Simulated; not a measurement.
The parent structure is SnO2 in the rutile structure (space group P4_2/mnm, No. 136; a = 4.8275 Å, c = 3.2382 Å). Axes: x, y, z lie along a, b, c of the conventional cell.

Method: PBE (plane waves to 420 eV, PAW, no spin-orbit coupling).

It is then changed as follows: the cell is stretched by 0.97 % along x with no lateral relaxation, atoms relaxed at fixed cell.

**Question.** Predict the stress tensor and what it implies for the stiffness.

**Answer.** Stress of the strained cell less that of the base (GPa, compression positive):
```
  -1.99    0.00    0.00
   0.00   -1.29    0.00
   0.00    0.00   -1.20
```

Then −Δσ_ii/ε with ε = 0.0097 gives relaxed-ion elastic constants: C11 ≈ 205 GPa, C12 ≈ 133 GPa and C13 ≈ 124 GPa.

Whether these cells are dynamically stable was not tested.

The program is a quantum-chemistry and plane-wave code.
